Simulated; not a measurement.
Polymorphs of SrTiO$_{3}$, PBEsol, rigid bands; geometry: cell and atoms relaxed with PBEsol.
- Pm-3m, primitive cell of 5: a = 3.8911 Å, b = 3.8911 Å, c = 3.8911 Å, α = 90.00°, β = 90.00°, γ = 90.00°
- I4/mcm, primitive cell of 10: a = 5.5045 Å, b = 5.5045 Å, c = 5.5045 Å, α = 120.21°, β = 120.21°, γ = 89.64°

| Space group | volume per atom (Å³) | band gap | electron conductivity mass | hole conductivity mass | Seebeck coefficient, n-type 1e19 cm⁻³ |
|---|---|---|---|---|---|
| Pm-3m | 11.8 | … | 0.62 mₑ | 1.81 mₑ | -393 μV/K |
| I4/mcm | 11.8 | 1.97 eV | … | 1.82 mₑ | -411 μV/K |

Task: Fill in the missing entries.

Result: 
- Pm-3m, band gap: 1.85 eV
- I4/mcm, electron conductivity mass: 0.67 mₑ

Masses are for dilute carriers at 300 K, harmonic means over directions unless an axis is named. Seebeck coefficients are for the stated density at 300 K, with one relaxation time for all states and whether or not that doping can be reached. Spin-orbit coupling is left out.

SrTiO3 (I4/mcm) is not the form stable at room temperature and pressure; it is a metastable, high-pressure, high- or low-temperature or hypothetical form.
